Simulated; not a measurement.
A frame of ab initio MD of molten Ta$_{58}$O$_{142}$, 1332 fs into this leg, kinetic temperature 2475 K, at a set volume. The leg lasts 1.3 ps and starts with fresh velocities, so the frame isn't in equilibrium. It is a model cell: composition and starting density were chosen by hand, and all elements were melted together. Formal charges leave 6 electrons over.

```yaml
crystal:
  lattice:
    - [14.54132, 0.00000, 0.00000]
    - [0.00000, 14.54132, 0.00000]
    - [0.00000, 0.00000, 14.54132]
  atoms:
    - { symbol: Ta, position: [0.58187, 0.76015, 0.93987] }
    - { symbol: Ta, position: [0.14531, 0.86019, 0.37205] }
    - { symbol: Ta, position: [0.02513, 0.41846, 0.32090] }
    - { symbol: Ta, position: [0.61159, 0.30913, 0.41642] }
    - { symbol: Ta, position: [0.49770, 0.72052, 0.48362] }
    - { symbol: Ta, position: [0.38135, 0.89609, 0.33562] }
    - { symbol: Ta, position: [0.32072, 0.09085, 0.53119] }
    - { symbol: Ta, position: [0.96178, 0.90674, 0.23173] }
    - { symbol: Ta, position: [0.15493, 0.28180, 0.48163] }
    - { symbol: Ta, position: [0.59350, 0.43081, 0.75804] }
    - { symbol: Ta, position: [0.42872, 0.95071, 0.92872] }
    - { symbol: Ta, position: [0.64784, 0.92566, 0.32225] }
    - { symbol: Ta, position: [0.76907, 0.13083, 0.32863] }
    - { symbol: Ta, position: [0.84700, 0.73877, 0.24014] }
    - { symbol: Ta, position: [0.25961, 0.38864, 0.21654] }
    - { symbol: Ta, position: [0.97063, 0.25343, 0.69620] }
    - { symbol: Ta, position: [0.01750, 0.47010, 0.08911] }
    - { symbol: Ta, position: [0.00752, 0.99168, 0.01167] }
    - { symbol: Ta, position: [0.88711, 0.60885, 0.62309] }
    - { symbol: Ta, position: [0.65093, 0.04442, 0.09064] }
    - { symbol: Ta, position: [0.09473, 0.05078, 0.66441] }
    - { symbol: Ta, position: [0.51242, 0.98481, 0.67791] }
    - { symbol: Ta, position: [0.47639, 0.27028, 0.19162] }
    - { symbol: Ta, position: [0.82292, 0.41676, 0.00115] }
    - { symbol: Ta, position: [0.86969, 0.88203, 0.79113] }
    - { symbol: Ta, position: [0.24772, 0.48164, 0.60345] }
    - { symbol: Ta, position: [0.10847, 0.15447, 0.16383] }
    - { symbol: Ta, position: [0.45626, 0.56008, 0.60472] }
    - { symbol: Ta, position: [0.84135, 0.14362, 0.86742] }
    - { symbol: Ta, position: [0.32143, 0.07061, 0.14068] }
    - { symbol: Ta, position: [0.18824, 0.88793, 0.12311] }
    - { symbol: Ta, position: [0.74819, 0.25305, 0.64273] }
    - { symbol: Ta, position: [0.20967, 0.31546, 0.04915] }
    - { symbol: Ta, position: [0.17424, 0.94808, 0.87697] }
    - { symbol: Ta, position: [0.30849, 0.63391, 0.28522] }
    - { symbol: Ta, position: [0.56275, 0.12501, 0.87455] }
    - { symbol: Ta, position: [0.60665, 0.55563, 0.36561] }
    - { symbol: Ta, position: [0.01512, 0.09411, 0.38501] }
    - { symbol: Ta, position: [0.77465, 0.62168, 0.84272] }
    - { symbol: Ta, position: [0.68928, 0.61015, 0.09807] }
    - { symbol: Ta, position: [0.11376, 0.71812, 0.55245] }
    - { symbol: Ta, position: [0.70986, 0.03992, 0.55106] }
    - { symbol: Ta, position: [0.47494, 0.73433, 0.70935] }
    - { symbol: Ta, position: [0.74129, 0.71913, 0.44268] }
    - { symbol: Ta, position: [0.93426, 0.91383, 0.54540] }
    - { symbol: Ta, position: [0.96460, 0.47963, 0.80895] }
    - { symbol: Ta, position: [0.84769, 0.18554, 0.08401] }
    - { symbol: Ta, position: [0.37730, 0.58964, 0.02381] }
    - { symbol: Ta, position: [0.41878, 0.23179, 0.72435] }
    - { symbol: Ta, position: [0.84294, 0.40435, 0.52944] }
    - { symbol: Ta, position: [0.79801, 0.83135, 0.01569] }
    - { symbol: Ta, position: [0.28465, 0.14446, 0.87977] }
    - { symbol: Ta, position: [0.66186, 0.40137, 0.22494] }
    - { symbol: Ta, position: [0.24634, 0.68826, 0.70325] }
    - { symbol: Ta, position: [0.02748, 0.69769, 0.84477] }
    - { symbol: Ta, position: [0.52522, 0.40221, 0.01283] }
    - { symbol: Ta, position: [0.06117, 0.61391, 0.26382] }
    - { symbol: Ta, position: [0.16306, 0.72546, 0.97826] }
    - { symbol: O, position: [0.05500, 0.51919, 0.87449] }
    - { symbol: O, position: [0.71313, 0.68934, 0.20526] }
    - { symbol: O, position: [0.32118, 0.75631, 0.76593] }
    - { symbol: O, position: [0.07018, 0.17333, 0.28924] }
    - { symbol: O, position: [0.25915, 0.89478, 0.39639] }
    - { symbol: O, position: [0.36569, 0.00114, 0.03695] }
    - { symbol: O, position: [0.43549, 0.85821, 0.45026] }
    - { symbol: O, position: [0.84934, 0.85380, 0.14544] }
    - { symbol: O, position: [0.09409, 0.32030, 0.37320] }
    - { symbol: O, position: [0.29281, 0.49798, 0.27450] }
    - { symbol: O, position: [0.91282, 0.10389, 0.97159] }
    - { symbol: O, position: [0.23538, 0.19294, 0.47993] }
    - { symbol: O, position: [0.52482, 0.26348, 0.49198] }
    - { symbol: O, position: [0.59826, 0.51061, 0.24360] }
    - { symbol: O, position: [0.72508, 0.82729, 0.32251] }
    - { symbol: O, position: [0.88404, 0.01269, 0.25816] }
    - { symbol: O, position: [0.90340, 0.15755, 0.36080] }
    - { symbol: O, position: [0.68638, 0.15616, 0.59791] }
    - { symbol: O, position: [0.72838, 0.57713, 0.96903] }
    - { symbol: O, position: [0.34830, 0.62537, 0.40090] }
    - { symbol: O, position: [0.62814, 0.73409, 0.47094] }
    - { symbol: O, position: [0.66728, 0.33520, 0.70862] }
    - { symbol: O, position: [0.13918, 0.93936, 0.01345] }
    - { symbol: O, position: [0.05960, 0.17034, 0.48728] }
    - { symbol: O, position: [0.85755, 0.18784, 0.20664] }
    - { symbol: O, position: [0.77500, 0.65215, 0.54930] }
    - { symbol: O, position: [0.00720, 0.06075, 0.12903] }
    - { symbol: O, position: [0.17990, 0.07616, 0.92013] }
    - { symbol: O, position: [0.98754, 0.55111, 0.70403] }
    - { symbol: O, position: [0.54273, 0.47079, 0.65152] }
    - { symbol: O, position: [0.50524, 0.61803, 0.71793] }
    - { symbol: O, position: [0.84288, 0.00287, 0.83486] }
    - { symbol: O, position: [0.88114, 0.52299, 0.02916] }
    - { symbol: O, position: [0.21449, 0.03284, 0.54304] }
    - { symbol: O, position: [0.39940, 0.70084, 0.57919] }
    - { symbol: O, position: [0.14828, 0.99782, 0.75870] }
    - { symbol: O, position: [0.14643, 0.80894, 0.87357] }
    - { symbol: O, position: [0.51501, 0.80109, 0.82127] }
    - { symbol: O, position: [0.71834, 0.31666, 0.51512] }
    - { symbol: O, position: [0.18324, 0.03412, 0.15580] }
    - { symbol: O, position: [0.03795, 0.98652, 0.88238] }
    - { symbol: O, position: [0.14628, 0.65862, 0.79139] }
    - { symbol: O, position: [0.79921, 0.85087, 0.70856] }
    - { symbol: O, position: [0.35104, 0.22834, 0.61807] }
    - { symbol: O, position: [0.98037, 0.70194, 0.21584] }
    - { symbol: O, position: [0.90225, 0.94160, 0.98961] }
    - { symbol: O, position: [0.95608, 0.17243, 0.80630] }
    - { symbol: O, position: [0.36629, 0.76777, 0.27462] }
    - { symbol: O, position: [0.76334, 0.09430, 0.04762] }
    - { symbol: O, position: [0.15870, 0.59987, 0.57621] }
    - { symbol: O, position: [0.20594, 0.40354, 0.49213] }
    - { symbol: O, position: [0.77592, 0.07762, 0.44701] }
    - { symbol: O, position: [0.74894, 0.46857, 0.15237] }
    - { symbol: O, position: [0.54283, 0.86569, 0.30917] }
    - { symbol: O, position: [0.81057, 0.20846, 0.73717] }
    - { symbol: O, position: [0.80556, 0.25566, 0.92678] }
    - { symbol: O, position: [0.28175, 0.84176, 0.04602] }
    - { symbol: O, position: [0.73299, 0.60994, 0.37692] }
    - { symbol: O, position: [0.27324, 0.27985, 0.92533] }
    - { symbol: O, position: [0.66773, 0.21150, 0.34515] }
    - { symbol: O, position: [0.04635, 0.24191, 0.07779] }
    - { symbol: O, position: [0.07863, 0.15708, 0.69930] }
    - { symbol: O, position: [0.00777, 0.54515, 0.35231] }
    - { symbol: O, position: [0.11727, 0.99937, 0.37129] }
    - { symbol: O, position: [0.98729, 0.67651, 0.59046] }
    - { symbol: O, position: [0.42526, 0.03620, 0.59124] }
    - { symbol: O, position: [0.66941, 0.96074, 0.45538] }
    - { symbol: O, position: [0.56244, 0.24476, 0.93865] }
    - { symbol: O, position: [0.80507, 0.30941, 0.07650] }
    - { symbol: O, position: [0.13899, 0.45551, 0.26880] }
    - { symbol: O, position: [0.54291, 0.59343, 0.48813] }
    - { symbol: O, position: [0.19656, 0.66890, 0.25941] }
    - { symbol: O, position: [0.51082, 0.96765, 0.81369] }
    - { symbol: O, position: [0.04329, 0.66547, 0.96320] }
    - { symbol: O, position: [0.04523, 0.89491, 0.12086] }
    - { symbol: O, position: [0.40679, 0.15308, 0.18880] }
    - { symbol: O, position: [0.94908, 0.01197, 0.47377] }
    - { symbol: O, position: [0.56430, 0.42999, 0.40608] }
    - { symbol: O, position: [0.36388, 0.97943, 0.22250] }
    - { symbol: O, position: [0.43948, 0.35632, 0.74103] }
    - { symbol: O, position: [0.62562, 0.17203, 0.16089] }
    - { symbol: O, position: [0.81405, 0.01341, 0.62686] }
    - { symbol: O, position: [0.79776, 0.62486, 0.71365] }
    - { symbol: O, position: [0.06654, 0.84556, 0.54564] }
    - { symbol: O, position: [0.41143, 0.09135, 0.89005] }
    - { symbol: O, position: [0.87051, 0.72758, 0.36006] }
    - { symbol: O, position: [0.50968, 0.14192, 0.76125] }
    - { symbol: O, position: [0.90034, 0.51376, 0.52748] }
    - { symbol: O, position: [0.61710, 0.69747, 0.04958] }
    - { symbol: O, position: [0.96812, 0.39878, 0.19097] }
    - { symbol: O, position: [0.37438, 0.31348, 0.26184] }
    - { symbol: O, position: [0.94413, 0.35924, 0.99282] }
    - { symbol: O, position: [0.69226, 0.72460, 0.86562] }
    - { symbol: O, position: [0.43610, 0.87177, 0.66085] }
    - { symbol: O, position: [0.46460, 0.66746, 0.97627] }
    - { symbol: O, position: [0.33670, 0.58250, 0.67372] }
    - { symbol: O, position: [0.34225, 0.04459, 0.42371] }
    - { symbol: O, position: [0.65575, 0.94093, 0.16205] }
    - { symbol: O, position: [0.81378, 0.43169, 0.64879] }
    - { symbol: O, position: [0.13276, 0.41864, 0.05533] }
    - { symbol: O, position: [0.26867, 0.64925, 0.98554] }
    - { symbol: O, position: [0.58894, 0.49740, 0.06487] }
    - { symbol: O, position: [0.12096, 0.72745, 0.42435] }
    - { symbol: O, position: [0.29296, 0.40594, 0.09349] }
    - { symbol: O, position: [0.53786, 0.64877, 0.30977] }
    - { symbol: O, position: [0.14213, 0.76676, 0.09460] }
    - { symbol: O, position: [0.63155, 0.98453, 0.64293] }
    - { symbol: O, position: [0.37716, 0.46173, 0.54711] }
    - { symbol: O, position: [0.54396, 0.30372, 0.28981] }
    - { symbol: O, position: [0.43894, 0.49852, 0.96345] }
    - { symbol: O, position: [0.06914, 0.29283, 0.60494] }
    - { symbol: O, position: [0.68310, 0.53175, 0.77611] }
    - { symbol: O, position: [0.70708, 0.13652, 0.86075] }
    - { symbol: O, position: [0.78377, 0.69400, 0.06993] }
    - { symbol: O, position: [0.01096, 0.85989, 0.33487] }
    - { symbol: O, position: [0.88096, 0.27347, 0.58984] }
    - { symbol: O, position: [0.55217, 0.74263, 0.61880] }
    - { symbol: O, position: [0.66645, 0.05588, 0.29172] }
    - { symbol: O, position: [0.30452, 0.92951, 0.88471] }
    - { symbol: O, position: [0.20728, 0.77742, 0.63365] }
    - { symbol: O, position: [0.85052, 0.82630, 0.90991] }
    - { symbol: O, position: [0.57344, 0.34421, 0.12352] }
    - { symbol: O, position: [0.56032, 0.03413, 0.97917] }
    - { symbol: O, position: [0.37940, 0.60654, 0.15353] }
    - { symbol: O, position: [0.74979, 0.38048, 0.31570] }
    - { symbol: O, position: [0.97551, 0.99240, 0.67370] }
    - { symbol: O, position: [0.49153, 0.84243, 0.97157] }
    - { symbol: O, position: [0.90461, 0.64986, 0.85401] }
    - { symbol: O, position: [0.18341, 0.27457, 0.18163] }
    - { symbol: O, position: [0.07675, 0.58270, 0.12521] }
    - { symbol: O, position: [0.18492, 0.84582, 0.24923] }
    - { symbol: O, position: [0.97120, 0.34726, 0.77944] }
    - { symbol: O, position: [0.82050, 0.47533, 0.87193] }
    - { symbol: O, position: [0.25483, 0.15846, 0.76132] }
    - { symbol: O, position: [0.42308, 0.32856, 0.08180] }
    - { symbol: O, position: [0.19550, 0.45002, 0.70468] }
    - { symbol: O, position: [0.92838, 0.37323, 0.43155] }
    - { symbol: O, position: [0.99263, 0.80284, 0.77803] }
    - { symbol: O, position: [0.57385, 0.39485, 0.89252] }
    - { symbol: O, position: [0.23116, 0.17186, 0.06630] }
    - { symbol: O, position: [0.67175, 0.85936, 0.00240] }
    - { symbol: O, position: [0.82578, 0.85598, 0.51695] }
```

These are PBE, scalar-relativistic without spin-orbit coupling (plane waves to 420 eV, PAW) values and carry that method's errors. Sampling: the zone centre alone; Fermi-Dirac width 0.1 eV; no spin polarisation. One k-point is coarse where levels lie close to the Fermi energy, as here: forces can move by some tenths of an eV/Å on a denser mesh.

**Question.** List the forces that the calculation returns.

**Answer.** 
```
atom     Fx     Fy     Fz
----  -----  -----  -----
Ta1   -0.59  -0.85   0.09
Ta2   -3.70   1.57  -1.20
Ta3   -2.72  -2.34  -0.65
Ta4   -1.35  -1.00   3.07
Ta5   -2.82   2.01   0.45
Ta6    0.72  -4.49   0.47
Ta7    0.06   3.08  -0.04
Ta8   -4.28   2.68  -2.94
Ta9   -5.49   1.43   3.26
Ta10   3.36  -0.05   3.25
Ta11   0.34   0.27  -0.25
Ta12   1.30   1.16   0.41
Ta13   1.04   0.48  -0.37
Ta14  -1.12   0.90  -2.18
Ta15   2.48  -0.11   4.38
Ta16   1.52  -1.20  -1.18
Ta17  -3.03  -0.97   0.04
Ta18   0.80   2.30  -0.15
Ta19  -1.85  -2.54  -2.30
Ta20  -2.56   4.14   1.42
Ta21   0.11  -6.94  -6.76
Ta22  -5.85  -3.53   1.02
Ta23  -1.60  -1.27  -2.99
Ta24   1.65  -1.46  -1.95
Ta25   6.34   5.19   4.06
Ta26   0.13   1.25  -3.69
Ta27  -2.76   1.21  -2.52
Ta28  -1.48  -2.72  -3.09
Ta29  -0.36   1.19  -0.22
Ta30   0.30  -0.35  -1.49
Ta31   1.86  -0.73  -0.47
Ta32  -0.11   4.47  -1.15
Ta33  -0.22  -4.73  -3.26
Ta34  -2.86  -0.08   1.59
Ta35   7.55  -0.53  -2.01
Ta36   5.28   4.22   5.75
Ta37  -1.71   2.30  -0.55
Ta38   0.76   3.36   1.26
Ta39  -3.82  -3.32   2.22
Ta40   0.95  -2.67   0.70
Ta41  -3.06   1.36  -1.28
Ta42   4.57  -3.44   1.49
Ta43  -4.27   8.44   3.79
Ta44   8.21   0.94  -0.66
Ta45  -1.21   0.17   3.01
Ta46  -4.14  -2.01  -0.12
Ta47   2.20   2.40  -2.47
Ta48   2.42   3.11   2.47
Ta49  -2.08   3.26  -1.17
Ta50  -1.14  -5.15  -2.08
Ta51  -2.35  -1.55   7.79
Ta52  -0.41   3.50   1.88
Ta53   2.65  -0.33  -2.15
Ta54   1.00  -5.98   3.69
Ta55   0.10  -0.11  -5.79
Ta56  -1.15  -0.10  -1.19
Ta57   3.01   1.97  -5.07
Ta58   2.68   0.52   2.35
O59    1.05   0.07   1.32
O60    1.05  -1.34   1.18
O61    2.71   0.48   1.25
O62    0.68  -1.46  -1.83
O63    3.93  -0.08   0.70
O64    0.28   1.53   1.17
O65    0.33  -1.76  -1.15
O66    0.41  -0.57  -0.31
O67    0.51   0.15  -0.56
O68    0.95   0.18  -0.47
O69    1.27   1.28   2.25
O70    3.02  -0.67  -0.62
O71    1.61   0.03  -1.25
O72    0.23  -0.55  -0.18
O73    2.02  -1.69   0.52
O74    1.45  -2.71   0.81
O75   -0.02  -0.61   0.98
O76   -2.31   0.51   0.08
O77   -0.14  -0.26  -0.30
O78    0.18   0.72   1.54
O79   -4.16   2.27   0.47
O80   -1.04   0.02   0.63
O81    0.31   0.86  -3.46
O82   -0.51  -1.75  -2.04
O83   -1.80  -0.74   0.01
O84    1.56   0.96  -0.64
O85    1.09   2.25   0.06
O86    2.15   0.58  -0.66
O87   -1.19  -0.41   0.52
O88   -0.82   0.60  -2.03
O89    0.19  -4.55   1.75
O90   -0.42  -0.93  -1.20
O91    3.90   0.47   2.93
O92   -3.45  -1.53   3.71
O93    0.98  -0.84  -0.37
O94    2.47  -1.84   0.79
O95    0.00   0.06   1.45
O96    0.97  -3.31  -1.63
O97    0.77   1.71  -0.73
O98    1.96  -0.26   1.05
O99    0.76  -1.04   0.53
O100   0.04   0.10  -0.90
O101  -3.88  -2.36  -3.91
O102   0.84  -1.31   0.34
O103  -1.59  -0.13   0.67
O104  -3.35  -2.84   2.45
O105   0.29   0.64  -1.46
O106  -0.34   3.17   1.80
O107  -1.36  -1.46   0.97
O108   2.38  -1.67   0.92
O109   0.38   0.53   2.43
O110   1.01   2.38  -2.27
O111  -0.90   0.15  -1.07
O112  -3.33   0.89  -0.03
O113   1.46  -0.72   1.29
O114   1.31  -1.04  -0.63
O115  -1.20   0.23   1.00
O116  -1.89  -1.56  -0.12
O117  -1.14  -1.78   0.96
O118   2.70  -0.53   0.76
O119   1.83  -2.31   1.61
O120  -1.33   6.71   2.03
O121  -1.35  -0.27   3.09
O122  -1.23  -1.25   0.03
O123   1.77   2.60  -0.96
O124   1.75   0.52   1.98
O125  -2.41  -2.01  -1.65
O126  -1.17  -4.91  -1.60
O127  -1.07  -1.02   2.42
O128  -0.40  -0.45  -0.65
O129  -1.43  -1.19   1.54
O130  -6.18  -0.39   0.16
O131  -0.37   1.34  -0.05
O132   1.41   1.01   3.37
O133  -2.39   0.03   2.04
O134  -0.03  -0.34  -0.83
O135   0.25  -0.53  -0.65
O136   1.00   2.43  -0.10
O137  -0.58  -0.71   1.12
O138   1.06  -1.85   0.38
O139  -0.78  -4.25  -2.56
O140  -1.20  -0.20  -3.03
O141   1.19   0.90   0.33
O142  -2.58   1.66  -0.36
O143  -1.07   0.40   0.44
O144  -1.07  -0.60   1.67
O145  -0.04   0.07  -4.29
O146   1.15   4.12   0.19
O147  -2.79   1.05  -0.80
O148   1.37   1.04   0.79
O149  -3.14   1.91  -1.07
O150  -0.37   3.45   0.39
O151   0.19  -0.58  -0.24
O152   3.01   2.20   0.97
O153   0.22   0.87  -0.49
O154  -2.25  -0.80   0.00
O155   1.96  -1.06  -2.91
O156  -0.05   1.12   0.25
O157   0.43  -0.22   0.86
O158  -2.13   0.66  -0.80
O159  -2.09  -0.05  -1.15
O160   0.38   1.32  -0.34
O161   0.85   0.22  -0.14
O162   0.01   1.43   0.40
O163   0.45  -0.80   3.16
O164  -1.20  -2.35  -0.66
O165  -1.11  -1.07   0.63
O166   0.43   2.14   2.42
O167   2.53   1.49   1.60
O168  -0.70  -3.17   0.05
O169  -0.39   0.47   0.32
O170  -2.72  -1.85   0.75
O171  -5.06  -2.05  -0.42
O172   4.29   4.67  -2.56
O173   0.73  -0.71   1.73
O174  -0.36   0.38   0.74
O175   3.59   1.07  -4.72
O176   1.66  -1.10   0.32
O177   1.35   0.20  -0.80
O178  -2.34   2.86  -3.91
O179   1.05  -3.10  -5.43
O180   2.78  -0.92   2.13
O181   0.51  -0.16   1.39
O182  -0.63  -0.32  -0.69
O183  -2.57   0.21  -0.21
O184   1.48  -1.04  -1.60
O185  -1.93   3.46   1.75
O186  -0.04  -0.78  -0.08
O187   1.17   2.01   1.21
O188  -0.51  -1.02   0.58
O189  -0.60   0.38   1.01
O190   0.51   2.55   0.09
O191   2.93  -0.16  -1.57
O192   1.33  -0.28   0.10
O193   1.37  -0.50  -0.71
O194   0.13  -1.07   0.68
O195   0.99   1.08  -1.35
O196  -1.54   0.61   0.15
O197   0.59   1.68  -2.47
O198   1.06  -0.46   1.05
O199   1.12  -0.47  -1.28
O200   1.73  -0.80  -0.74
```
(forces in eV/Å)
